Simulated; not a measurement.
HfS₂ (P-3m1), r2SCAN+D4 with spin-orbit coupling, rigid bands: N_v = 1.66e20 cm⁻³ at 300 K and a hole conductivity mass of 0.390 mₑ along z (a = (3.64, 0.00, 0.00) Å; b = (-1.82, 3.15, 0.00) Å; c = (0.00, 0.00, 5.97) Å).

Question: For 1e17 holes per cm³ at 300 K, place the Fermi level, estimate the Seebeck coefficient of a parabolic band with constant τ, and give mobility and conductivity for τ = 20 fs.

Answer: The level lies k_BT ln(N_v/p) = 0.192 eV above the valence-band maximum. S ≈ +(k_B/e)[ln(N_v/p) + 5/2] = 854 μV/K, against 829 μV/K from the full bands (mean over directions). μ = eτ/m = 90.2 cm²/(V·s) and σ = peμ = 1.45 S/cm. τ is assumed, not computed.

Band transport and this doping are assumed; polarons and phonon drag are left out. Geometry: cell and atoms relaxed with r2SCAN+D4.

Computed structure with no diffraction record at hand here (it may be known, metastable or hypothetical): HfS2 (P-3m1).
